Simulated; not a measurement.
Band offset of AgCl/AgBr (110) on AgBr by the potential line-up, from a (110) superlattice of 11 layers of AgCl and 7 of AgBr (both in the rock salt type), in-plane lattice that of AgBr; the cell holds Ag18Cl11Br7. Offsets are the edge of AgBr less that of AgCl.

Values marked by level come from PBE (plane waves to 420 eV, PAW); HSE06 (plane waves to 420 eV, PAW). Geometries and values that name no level are of the first. Spin–orbit coupling is left out; PBE gaps are too small against experiment. Its k-point mesh 6×4×1, Fermi–Dirac width 0.01 eV. HSE06 ran on meshes of its own (5×4×5); its edges and gaps are taken over the mesh and over extra points off it, mostly where PBE has its edges.

```csv
quantity (eV),AgCl,AgBr
valence edge over the bulk's mean potential (HSE06),0.648,1.595
conduction edge over the same (HSE06),2.842,3.637
```

In the superlattice the mean electrostatic potential energy in AgBr lies -0.873 eV against that in AgCl (PBE).

Q: Work out the offsets.

A: Valence: 1.595 − (0.648) + (-0.873) = +0.074 eV. Conduction: 3.637 − (2.842) + (-0.873) = -0.078 eV.
